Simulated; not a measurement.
KI: response to strain

Take KI in the rock salt structure (space group Fm-3m, No. 225) as the base.

```yaml
crystal:
  lattice:
    - [0.00000, 3.50280, 3.50280]
    - [3.50280, 0.00000, 3.50280]
    - [3.50280, 3.50280, 0.00000]
  atoms:
    - { symbol: K, position: [0.00000, 0.00000, 0.00000] }
    - { symbol: I, position: [0.50000, 0.50000, 0.50000] }
```

Cartesian axes are those of the cell as printed.

Strains are applied to the cell and any free atomic positions relax; under biaxial strain the out-of-plane vector relaxes too.

Calculations: PBEsol (PAW; 420 eV plane waves; without spin-orbit coupling).

Notes on the quantities. energy relative to the base: free energy F.

| biaxial strain, plane normal [111], relaxed out of plane (%) | energy relative to the base (meV/atom) |
|---|---|
| -2.5 | 2.7 |
| -2.08 | 1.9 |
| -1.67 | ? |
| -1.25 | 0.7 |
| -0.83 | 0.3 |
| -0.42 | 0.1 |
| 0 | 0.0 |

Problem. Fit ΔE = Aε² + Bε³ (ε in %) to the rows shown and predict the withheld row.

Solution. Least squares on the printed values gives A = 0.465 and B = 0.013 meV/atom (largest residual 0.0 meV/atom); this predicts 1.2 meV/atom, and the run gives 1.2 meV/atom, in agreement.

No phonon test of stability was made.
